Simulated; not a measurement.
Data:

```xyz
4
Lattice="3.2795 0.0000 0.0436 -1.6397 2.8401 -0.0218 0.0704 0.0000 5.2937" Properties=species:S:1:pos:R:3 pbc="T T T"
Zn    -0.0075     1.8930     0.0078
Zn     1.6674     0.9471     2.6765
O      0.0344     1.8940     2.0144
O      1.7094     0.9461     4.6831
```

No spin polarisation.

Computed with PBE (PAW; 420 eV plane waves; spin-orbit coupling left out). Settings: 12×12×6 k-points, 0.05 eV Fermi–Dirac smearing.

### Question
Predict the valence-band top at Γ, pressure and space group.

### Answer
- Valence-band top at Γ (three highest levels, from the VBM) = 0.00, -0.01, -0.10 eV
- Pressure (mean of the normal stresses, compression positive) = -0.2 kbar
- Space group = Cc (No. 9)

The levels and masses belong to the bands next to the band gap. The cells carry an imposed strain or load. Stability against distortions was not tested. The cell was made from ZnO in the wurtzite structure (space group P6_3mc, No. 186) by this change: tensor shear ε_xz = +1.33 %.
